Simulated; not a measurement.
Surface: beta-cristobalite SiO2(111) with single silanols, 2x2 cell, lowest Si atoms H-capped and held; cell 10.3 x 10.3 Å at 60°; in-plane lattice constant set by hand; about 7 Å thick over its heavy atoms, 24 atoms held. Level of theory: PBE-D3(BJ) (plane waves to 420 eV, PAW). Sampling: 1x1x1 k points. The slab states were run without spin polarisation. Results hold for this slab, coverage and mesh. Energies are static: no zero-point or thermal part. Relaxed states are local minima reached from one prepared geometry each.

End state of this step: H2S replaces an OH group, which becomes water. Atoms near the product:

```
atom    x (Å)   y (Å)   z (Å)
-----  ------  ------  ------
Si(0)  10.238   0.038   7.630
Si(8)   5.090   0.080   7.619
Si(9)   7.676   1.545   6.611
O(18)   9.173   1.136   7.094
O(34)   6.581   0.692   7.451
O(48)   9.861  -0.195   9.219
H(49)  10.187  -1.001   9.646
O(50)   7.481   1.167  10.409
H(51)   8.236   0.674  10.028
O(54)   5.002  -0.208   9.239
H(55)   4.127  -0.253   9.647
S(a0)   7.960   4.234   9.698
H(a1)   6.685   0.698  10.091
H(a2)   7.570   2.908   9.836
```

Task: What energy does it take to move H2O into the gas, one a cell, with the surface relaxed behind it, and what are its closest contacts before it leaves?

Result: 0.51 eV. Hydrogen-bond contacts: O(50)...H(a2) 1.84 Å, H(51)...O(48) 2.01 Å, H(a1)...O(54) 2.09 Å (weak).

The cristobalite slab is an idealised model of a hydroxylated silica surface, not a relaxed bulk phase.
